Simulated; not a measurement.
A set of cells, compared by their Bader charge of H.

Cell A: a supercell of 64 sites of Si (diamond, Fd-3m) with H off the lattice sites (2 Si at 1.61 Å); an odd number of electrons; spin state with PBE: no moments, k-point mesh 2×2×2.
```yaml
crystal:
  lattice:
    - [10.93998, 0.00000, 0.00000]
    - [0.00000, 10.93998, 0.00000]
    - [0.00000, 0.00000, 10.93998]
  atoms:
    - { symbol: Si, position: [0.99999, 0.99999, 0.99999] }
    - { symbol: Si, position: [0.12501, 0.12501, 0.12501] }
    - { symbol: Si, position: [0.99931, 0.24973, 0.24973] }
    - { symbol: Si, position: [0.12424, 0.37456, 0.37456] }
    - { symbol: Si, position: [0.24973, 0.99931, 0.24973] }
    - { symbol: Si, position: [0.37456, 0.12424, 0.37456] }
    - { symbol: Si, position: [0.24973, 0.24973, 0.99931] }
    - { symbol: Si, position: [0.37456, 0.37456, 0.12424] }
    - { symbol: Si, position: [0.00073, 0.00073, 0.49960] }
    - { symbol: Si, position: [0.12427, 0.12427, 0.62540] }
    - { symbol: Si, position: [0.00002, 0.25009, 0.74996] }
    - { symbol: Si, position: [0.12498, 0.37504, 0.87491] }
    - { symbol: Si, position: [0.25009, 0.00002, 0.74996] }
    - { symbol: Si, position: [0.37504, 0.12498, 0.87491] }
    - { symbol: Si, position: [0.24745, 0.24745, 0.49884] }
    - { symbol: Si, position: [0.36950, 0.36950, 0.62705] }
    - { symbol: Si, position: [0.00073, 0.49960, 0.00073] }
    - { symbol: Si, position: [0.12427, 0.62540, 0.12427] }
    - { symbol: Si, position: [0.00002, 0.74996, 0.25009] }
    - { symbol: Si, position: [0.12498, 0.87491, 0.37504] }
    - { symbol: Si, position: [0.24745, 0.49884, 0.24745] }
    - { symbol: Si, position: [0.36950, 0.62705, 0.36950] }
    - { symbol: Si, position: [0.25009, 0.74996, 0.00002] }
    - { symbol: Si, position: [0.37504, 0.87491, 0.12498] }
    - { symbol: Si, position: [0.00024, 0.49996, 0.49996] }
    - { symbol: Si, position: [0.12476, 0.62504, 0.62504] }
    - { symbol: Si, position: [0.00076, 0.75044, 0.75044] }
    - { symbol: Si, position: [0.12569, 0.87527, 0.87527] }
    - { symbol: Si, position: [0.24940, 0.50071, 0.75013] }
    - { symbol: Si, position: [0.37487, 0.62429, 0.87560] }
    - { symbol: Si, position: [0.24940, 0.75013, 0.50071] }
    - { symbol: Si, position: [0.37487, 0.87560, 0.62429] }
    - { symbol: Si, position: [0.49960, 0.00073, 0.00073] }
    - { symbol: Si, position: [0.62540, 0.12427, 0.12427] }
    - { symbol: Si, position: [0.49884, 0.24745, 0.24745] }
    - { symbol: Si, position: [0.62705, 0.36950, 0.36950] }
    - { symbol: Si, position: [0.74996, 0.00002, 0.25009] }
    - { symbol: Si, position: [0.87491, 0.12498, 0.37504] }
    - { symbol: Si, position: [0.74996, 0.25009, 0.00002] }
    - { symbol: Si, position: [0.87491, 0.37504, 0.12498] }
    - { symbol: Si, position: [0.49996, 0.00024, 0.49996] }
    - { symbol: Si, position: [0.62504, 0.12476, 0.62504] }
    - { symbol: Si, position: [0.50071, 0.24940, 0.75013] }
    - { symbol: Si, position: [0.62429, 0.37487, 0.87560] }
    - { symbol: Si, position: [0.75044, 0.00076, 0.75044] }
    - { symbol: Si, position: [0.87527, 0.12569, 0.87527] }
    - { symbol: Si, position: [0.75013, 0.24940, 0.50071] }
    - { symbol: Si, position: [0.87560, 0.37487, 0.62429] }
    - { symbol: Si, position: [0.49996, 0.49996, 0.00024] }
    - { symbol: Si, position: [0.62504, 0.62504, 0.12476] }
    - { symbol: Si, position: [0.50071, 0.75013, 0.24940] }
    - { symbol: Si, position: [0.62429, 0.87560, 0.37487] }
    - { symbol: Si, position: [0.75013, 0.50071, 0.24940] }
    - { symbol: Si, position: [0.87560, 0.62429, 0.37487] }
    - { symbol: Si, position: [0.75044, 0.75044, 0.00076] }
    - { symbol: Si, position: [0.87527, 0.87527, 0.12569] }
    - { symbol: Si, position: [0.47746, 0.47746, 0.47746] }
    - { symbol: Si, position: [0.64754, 0.64754, 0.64754] }
    - { symbol: Si, position: [0.49795, 0.75550, 0.75550] }
    - { symbol: Si, position: [0.62616, 0.87755, 0.87755] }
    - { symbol: Si, position: [0.75550, 0.49795, 0.75550] }
    - { symbol: Si, position: [0.87755, 0.62616, 0.87755] }
    - { symbol: Si, position: [0.75550, 0.75550, 0.49795] }
    - { symbol: Si, position: [0.87755, 0.87755, 0.62616] }
    - { symbol: H, position: [0.56250, 0.56250, 0.56250] }
```

Cell B: a supercell of 64 sites of Si (diamond, Fd-3m) with H off the lattice sites (10 Si at 2.30–2.75 Å); an odd number of electrons; spin state with PBE: net moment 0.4 μB a cell, k-point mesh 2×2×2.
```
HSi64
1.0
   10.93998     0.00000     0.00000
    0.00000    10.93998     0.00000
    0.00000     0.00000    10.93998
Si H
64 1
Cartesian
 -0.00114  -0.00114  -0.00114
  1.36733   1.36733   1.36733
 -0.00210   2.73499   2.73499
  1.36733   4.10265   4.10265
  2.73499  -0.00210   2.73499
  4.10265   1.36733   4.10265
  2.73499   2.73499  -0.00210
  4.10265   4.10265   1.36733
 -0.01727  -0.01727   5.48726
  1.36324   1.36324   6.83161
  0.00724   2.73499   8.20498
  1.36324   4.10675   9.57836
  2.73499   0.00724   8.20498
  4.10675   1.36324   9.57836
  2.73499   2.73499   5.47208
  4.10675   4.10675   6.83161
 -0.01727   5.48726  -0.01727
  1.36324   6.83161   1.36324
  0.00724   8.20498   2.73499
  1.36324   9.57836   4.10675
  2.73499   5.47208   2.73499
  4.10675   6.83161   4.10675
  2.73499   8.20498   0.00724
  4.10675   9.57836   1.36324
 -0.00114   5.47113   5.47113
  1.37744   6.83566   6.83566
  0.01928   8.20498   8.20498
  1.37744   9.57431   9.57431
  2.73499   5.46275   8.20498
  4.09255   6.83566   9.57431
  2.73499   8.20498   5.46275
  4.09255   9.57431   6.83566
  5.48726  -0.01727  -0.01727
  6.83161   1.36324   1.36324
  5.47208   2.73499   2.73499
  6.83161   4.10675   4.10675
  8.20498   0.00724   2.73499
  9.57836   1.36324   4.10675
  8.20498   2.73499   0.00724
  9.57836   4.10675   1.36324
  5.47113  -0.00114   5.47113
  6.83566   1.37744   6.83566
  5.46275   2.73499   8.20498
  6.83566   4.09255   9.57431
  8.20498   0.01928   8.20498
  9.57431   1.37744   9.57431
  8.20498   2.73499   5.46275
  9.57431   4.09255   6.83566
  5.47113   5.47113  -0.00114
  6.83566   6.83566   1.37744
  5.46275   8.20498   2.73499
  6.83566   9.57431   4.09255
  8.20498   5.46275   2.73499
  9.57431   6.83566   4.09255
  8.20498   8.20498   0.01928
  9.57431   9.57431   1.37744
  5.48726   5.48726   5.48726
  6.87424   6.87424   6.87424
  5.45071   8.20498   8.20498
  6.87424   9.53573   9.53573
  8.20498   5.45071   8.20498
  9.53573   6.87424   9.53573
  8.20498   8.20498   5.45071
  9.53573   9.53573   6.87424
  8.20498   8.20498   8.20498
```

Computed with an electronic-structure code (plane waves, PAW), the program's default PAW set, cutoff 420 eV. The structures are at rest with PBE, within the held lattices. Neutral cells; Fermi-Dirac smearing of at most 0.05 eV in the solids, energies taken to zero width. Larger cells are relaxed from a start prepared with the learned potential CHGNet till forces fall under 0.03 eV/Å, which some starts already meet. No structure search was made; lower ones may exist. No search over spin orders was made beyond those shown. Values are for these cell sizes. A dispersion term ran beside these levels; it doesn't touch the electrons. Electrons of density maxima off the nuclei are shared among the atoms. Mean over the atoms, with the range where they differ; positive means electrons lost.

Task: Give the Bader charge of H (e) at the level PBE, cell by cell.

Result: 
| system | PBE |
|---|---|
| A | -0.70 |
| B | -0.29 |

With PBE the value of B exceeds that of A by 0.41 e.

The program is a first-principles code.
